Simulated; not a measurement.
AlN (wurtzite), prismatic {11-20} plane, cut in the gap of 1.57 Å between AlAlNN and AlAlNN layers, slip along <0001>. One fault in a tilted cell, atoms relaxed along the normal alone, height held, which raises the peaks: the energies are those of a confined stack, not of a fault free to expand. The relaxation kept the symmetry of its start, so a lower minimum of less symmetry isn't excluded. Γ-centred 5×5×2 mesh, Fermi-Dirac smearing of 0.05 eV. On the geometry relaxed with PBE (plane waves, PAW), PBE's highest fault energy of the shifts 1/6, 1/3, 1/2 and 2/3 is 7.66 J/m². Scalar-relativistic, no spin-orbit coupling.

Problem. What does r2SCAN give on the same geometry, and which way does PBE differ? What does the single point cost against one with a GGA (PBEsol)?

Solution. 8.05 J/m²: PBE lies below it by 5 %. The others differ from it by -9 % (LDA), -6 % (PBEsol). A single point costs roughly 2 times PBEsol's, part of it for the higher plane-wave cutoff (500 eV against 420 eV). r2SCAN is a yardstick, not the exact value, and runs at PBE's lattice, where the bulk stands at -8.1 GPa in LDA, -3.4 GPa in PBEsol, -4.6 GPa in r2SCAN.
